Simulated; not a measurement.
This concerns the surface energy of the Pb(111) slab, the mean of its two faces. Reaction: 9 Pb (fcc) → cell A.

A: a slab of Pb (fcc, Fm-3m) cut along (111), 9 atoms, hexagonal cell of 3.51 Å (10.6 Å²), symmetry P-3m1, 22.7 Å thick under 16 Å of vacuum, in-plane vectors held at the crystal's; planes from bottom to top: Pb × 9; all atoms within 0.5 Å of the crystal's sites, so no reconstruction; spin state with PBE: run without spin.

The program with PAW potentials; structures come from PBE+D3(BJ) relaxations, nuclei static, no net charge. The program runs with its default PAW set. Other levels take these structures. The lattices are those relaxed with PBE+D3(BJ), so at other levels the solids can be strained, which adds to the spread. A dispersion term (D3(BJ), or D4 for r2SCAN) was computed beside these levels and is taken off wherever the name lacks it. The runs are scalar-relativistic, without spin-orbit coupling.

Measured surface energy, not of this face alone: 0.59 J/m² (estimated from liquid surface tension; average face; sources disagree; as tabulated in arXiv:cond-mat/0110236). It is no value for one ideal face, so it sets the scale and ranks no level.

Task: What do the levels (PBE, LDA, PBEsol, RPBE, r2SCAN) give beside the measured value?

Result: 
```json
[
 {"Method": "PBE", "computed (J/m²)": "0.26", "computed less measured": "-0.33"},
 {"Method": "LDA", "computed (J/m²)": "0.42", "computed less measured": "-0.17"},
 {"Method": "PBEsol", "computed (J/m²)": "0.37", "computed less measured": "-0.22"},
 {"Method": "RPBE", "computed (J/m²)": "0.16", "computed less measured": "-0.43"},
 {"Method": "r2SCAN", "computed (J/m²)": "0.29", "computed less measured": "-0.30"}
]
```

The levels span 0.26 J/m², from RPBE (0.16) to LDA (0.42).
